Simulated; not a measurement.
Starting geometry of a relaxation of a model of amorphous Si64N80, as a machine-learned potential (CHGNet) left it. It is a model cell: composition and starting density were chosen by hand, and all elements were melted together. Formal charges leave 16 electrons over.

```
CELL_PARAMETERS angstrom
     11.79479     0.00000     0.00000
      0.00000    11.79479     0.00000
      0.00000     0.00000    11.79479
ATOMIC_POSITIONS crystal
  Si 0.46463 0.19309 0.85703
  Si 0.23942 0.29039 0.85438
  Si 0.98777 0.58423 0.39628
  Si 0.65868 0.36457 0.82545
  Si 0.19947 0.33955 0.14368
  Si 0.53443 0.15983 0.11671
  Si 0.39026 0.24528 0.31272
  Si 0.04645 0.20079 0.74503
  Si 0.78729 0.90875 0.57989
  Si 0.48788 0.94424 0.80398
  Si 0.47147 0.53816 0.93244
  Si 0.87080 0.38704 0.70680
  Si 0.64607 0.65647 0.51449
  Si 0.58948 0.24355 0.57058
  Si 0.38237 0.75790 0.19359
  Si 0.41441 0.99278 0.28297
  Si 0.09014 0.92132 0.96848
  Si 0.36039 0.88096 0.02260
  Si 0.68540 0.99072 0.96012
  Si 0.90498 0.98482 0.79418
  Si 0.63708 0.09730 0.71197
  Si 0.26982 0.07470 0.46153
  Si 0.73086 0.14060 0.48258
  Si 0.59180 0.61750 0.14527
  Si 0.13585 0.97774 0.35713
  Si 0.26319 0.62783 0.71771
  Si 0.17259 0.72500 0.33181
  Si 0.25949 0.03260 0.84641
  Si 0.97238 0.06961 0.54279
  Si 0.63687 0.27740 0.30917
  Si 0.11883 0.08366 0.13457
  Si 0.88980 0.07498 0.03956
  Si 0.92097 0.95836 0.25069
  Si 0.01169 0.61979 0.82371
  Si 0.11579 0.83437 0.75603
  Si 0.49773 0.44003 0.45598
  Si 0.80210 0.58059 0.19197
  Si 0.69938 0.04324 0.22292
  Si 0.60700 0.86096 0.39686
  Si 0.47593 0.75170 0.60964
  Si 0.11589 0.42633 0.67822
  Si 0.97074 0.28474 0.13525
  Si 0.02089 0.82025 0.50884
  Si 0.87788 0.28908 0.40041
  Si 0.59247 0.76573 0.94232
  Si 0.73723 0.82622 0.15753
  Si 0.22300 0.49114 0.92007
  Si 0.17574 0.70280 0.06688
  Si 0.43833 0.40698 0.71922
  Si 0.47142 0.99452 0.55601
  Si 0.26417 0.87344 0.62924
  Si 0.98692 0.74103 0.13571
  Si 0.74917 0.49416 0.41913
  Si 0.87055 0.32460 0.94910
  Si 0.16829 0.25871 0.49475
  Si 0.39554 0.33049 0.05828
  Si 0.23439 0.51175 0.47385
  Si 0.05188 0.41869 0.32883
  Si 0.89961 0.60277 0.60566
  Si 0.80740 0.75929 0.79631
  Si 0.42672 0.65371 0.36878
  Si 0.03363 0.51173 0.08892
  Si 0.64406 0.57943 0.74873
  Si 0.63702 0.38794 0.07292
  N  0.88858 0.83376 0.18315
  N  0.05372 0.01890 0.24952
  N  0.74624 0.35148 0.38032
  N  0.41943 0.89990 0.16524
  N  0.97075 0.08550 0.69322
  N  0.95817 0.30709 0.28188
  N  0.93121 0.29551 0.81069
  N  0.70616 0.81362 0.49960
  N  0.17018 0.16125 0.83217
  N  0.11868 0.44834 0.19767
  N  0.97509 0.47573 0.64994
  N  0.54487 0.47652 0.81290
  N  0.96303 0.68654 0.50578
  N  0.82593 0.02525 0.91867
  N  0.32304 0.98706 0.56106
  N  0.31179 0.74651 0.06434
  N  0.47712 0.64933 0.22903
  N  0.45166 0.20582 0.00459
  N  0.89923 0.66893 0.73586
  N  0.68236 0.49741 0.15325
  N  0.87740 0.21619 0.04672
  N  0.68755 0.85160 0.01746
  N  0.61925 0.00407 0.82798
  N  0.14595 0.60846 0.41095
  N  0.37530 0.29785 0.79751
  N  0.44878 0.12827 0.23656
  N  0.11942 0.84687 0.61130
  N  0.49424 0.43129 0.03206
  N  0.10310 0.84157 0.38913
  N  0.26144 0.35904 0.99584
  N  0.84959 0.55778 0.32862
  N  0.27547 0.00399 0.33418
  N  0.30717 0.21296 0.44164
  N  0.24130 0.91210 0.76753
  N  0.96419 0.39845 0.03581
  N  0.63225 0.05931 0.08465
  N  0.33802 0.56162 0.85870
  N  0.57024 0.64428 0.64120
  N  0.50538 0.32467 0.36263
  N  0.77126 0.57358 0.54448
  N  0.11716 0.28151 0.63368
  N  0.51745 0.11815 0.61944
  N  0.81639 0.88508 0.72517
  N  0.14485 0.57161 0.00962
  N  0.14141 0.68823 0.77917
  N  0.22170 0.51763 0.62425
  N  0.10933 0.22767 0.13109
  N  0.06652 0.78947 0.01977
  N  0.67171 0.90380 0.26634
  N  0.72867 0.04438 0.59844
  N  0.02224 0.90790 0.83780
  N  0.67836 0.13634 0.33822
  N  0.70876 0.69254 0.18753
  N  0.74216 0.45455 0.74327
  N  0.50315 0.96554 0.41137
  N  0.72415 0.36418 0.95594
  N  0.15726 0.40737 0.81809
  N  0.33390 0.32098 0.19610
  N  0.46675 0.85109 0.91698
  N  0.49951 0.37613 0.59102
  N  0.37790 0.52826 0.43311
  N  0.33209 0.73316 0.63759
  N  0.60146 0.23101 0.79866
  N  0.67804 0.70170 0.83119
  N  0.54329 0.64413 0.00542
  N  0.92171 0.93214 0.51585
  N  0.92489 0.60907 0.11381
  N  0.24122 0.96607 0.98227
  N  0.11362 0.09467 0.47443
  N  0.60673 0.53526 0.42315
  N  0.61631 0.27603 0.16283
  N  0.88060 0.16212 0.47096
  N  0.16117 0.38693 0.42726
  N  0.11480 0.70589 0.20149
  N  0.50145 0.88821 0.66194
  N  0.83804 0.04739 0.17711
  N  0.40049 0.06376 0.82454
  N  0.31614 0.74252 0.32404
  N  0.02953 0.03518 0.03071
  N  0.51351 0.73807 0.45615
```

Computed with PBE, scalar-relativistic without spin-orbit coupling (plane waves to 420 eV, PAW). Sampling: the zone centre alone; Fermi-Dirac width 0.02 eV; no spin polarisation. The cell may change its volume and shape.

Bonds are counted up to Si-Si 2.60 Å, Si-N 2.18 Å, N-N 1.70 Å. Two cations that share two anions don't count as bonded, nor two that share one unless they lie closer than Si-Si 2.38 Å.

Task: What does the relaxation do?

Result: The energy falls by 42 meV/atom in 23 steps, and the largest force component goes from 2.38 to 0.022 eV/Å. The run converged. The volume changes by -0.5 %, to 1633.0 Å³ (the energy change holds a step of up to some meV/atom where a fresh plane-wave basis is taken at the new cell). Stress components of up to 0.1 GPa stay. Mean coordination at one set of cut-offs (Si-Si bonds count too): Si 3.88 to 3.88, N 3.05 to 3.05. A later run seeded with moments lost them.

Task: Which 6 atoms move most, and how (Å, apart from the cell's own change and a common shift)?

Result: 
```csv
atom,dx,dy,dz
N66,0.28,-0.25,-0.41
Si14,-0.47,0.06,-0.24
N103,0.05,-0.25,0.40
N101,0.14,-0.01,0.44
Si44,0.36,-0.09,0.27
Si49,-0.17,0.41,0.08
```
